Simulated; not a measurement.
**Variants of one calculation on MoSeS (P-3m1, 12 atoms in the cell)**

```xyz
12
Lattice="3.2500 0.0000 0.0000 -1.6250 2.8146 0.0000 0.0000 0.0000 35.8621" Properties=species:S:1:pos:R:3 pbc="T T T"
Mo     0.0000     1.8764    25.7730
Mo     1.6250     0.9382    10.0891
Mo     0.0000     1.8764     3.3929
Mo     1.6250     0.9382    32.4692
Se     0.0000     1.8764    34.1479
Se     1.6250     0.9382     1.7142
Se     1.6250     0.9382     5.0716
Se     0.0000     1.8764    30.7905
S      0.0000     1.8764    11.6201
S      1.6250     0.9382    24.2421
S      1.6250     0.9382    27.3047
S      0.0000     1.8764     8.5574
```

Base run A: PBEsol, default PAW files made with PBE, self-consistent single point.

Its settings: basis.ecutwfc = 420 eV; kpoints.mp_grid.grid = 6 6 1; hamiltonian.xc = pbesol; hamiltonian.pseudopotentials = {kind: paw} (the program's default PAW files); scf.occupations.method = fixed.

The cell is a slab of four layers, stacked MoS₂, MoSe₂, MoSe₂, MoS₂, with a wide vacuum gap between its two MoS₂ faces. It is no bulk crystal or mixed MoSeS layer. The pressure is averaged over the whole cell with its vacuum, so its size depends on the cell's height and isn't that of a bulk material.

The starting cell comes from a database of computed structures (which also holds hypothetical and non-ambient phases and stackings), without a prior relaxation at this level. The program's pressure includes its estimate of the finite-basis (Pulay) stress.

ΔF is the free energy per atom less that of run A. A dash stands where there is no value to compare (another energy zero or no entropy term, no result, no spin, no clean gap, or a mesh too coarse for one). Absolute energies have different zeros for different potentials, functionals, Hubbard and dispersion terms and are not compared across them.

Runs:
- B: kpoints.mp_grid.grid: 6 6 1 → 18 18 2
- C: hamiltonian.xc: pbesol → lda; magnetization.noncollinear: default → true; magnetization.spin_orbit: default → true [LDA (PW92) with spin-orbit coupling]
- D: scf.convergence.dr2_threshold: default (1e-07 eV) → 1e-12 eV
- E: scf.mixing.algorithm: default (the program chose MSR1) → anderson

```json
[
 {"run": "A", "ΔF (meV/atom)": "0.00", "pressure (GPa)": "-2.24", "largest force (eV/Å)": "0.157", "gap on the mesh (eV)": "0.672", "k-points": "7"},
 {"run": "B", "ΔF (meV/atom)": "-0.33", "pressure (GPa)": "-2.25", "largest force (eV/Å)": "0.163", "gap on the mesh (eV)": "0.673", "k-points": "74"},
 {"run": "C", "ΔF (meV/atom)": "–", "pressure (GPa)": "-4.01", "largest force (eV/Å)": "0.399", "gap on the mesh (eV)": "0.615", "k-points": "7"},
 {"run": "D", "ΔF (meV/atom)": "0.00", "pressure (GPa)": "-2.24", "largest force (eV/Å)": "0.157", "gap on the mesh (eV)": "0.672", "k-points": "7"},
 {"run": "E", "ΔF (meV/atom)": "0.00", "pressure (GPa)": "-2.24", "largest force (eV/Å)": "0.157", "gap on the mesh (eV)": "0.672", "k-points": "7"}
]
```

Run B against A: The free energy hardly moves (within 1 meV/atom), the pressure moves little (-2.24 to -2.25 GPa), the largest force goes from 0.157 to 0.163 eV/Å and the gap on the mesh moves little (0.672 to 0.673 eV).

Run C against A: The pressure goes from -2.24 to -4.01 GPa, the largest force goes from 0.157 to 0.399 eV/Å and the gap on the mesh goes from 0.672 to 0.615 eV.

Keys are those of the program.
